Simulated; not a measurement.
# BAs: element substitutions

Consider BAs in the zinc blende structure (space group F-43m, No. 216; a = 4.768 Å).

Each row replaces one element on all its sites; cell and atoms are relaxed.

Method: PBEsol (PAW; 420 eV plane waves; spin-orbit coupling left out).

| variant | band gap | shortest interatomic distance | density |
|---|---|---|---|
| base | 1.08 eV | 2.065 Å | 5.25 g/cm³ |
| As → P | 1.11 eV | 1.957 Å | 3.01 g/cm³ |
| As → Ga | zero | 2.114 Å | 4.60 g/cm³ |
| As → Au | zero | 2.131 Å | 11.58 g/cm³ |

Stability against distortions was not tested. As relaxed here, GaB and AuB are hypothetical phases, not in the database extracts checked. The final runs are not spin-polarised.
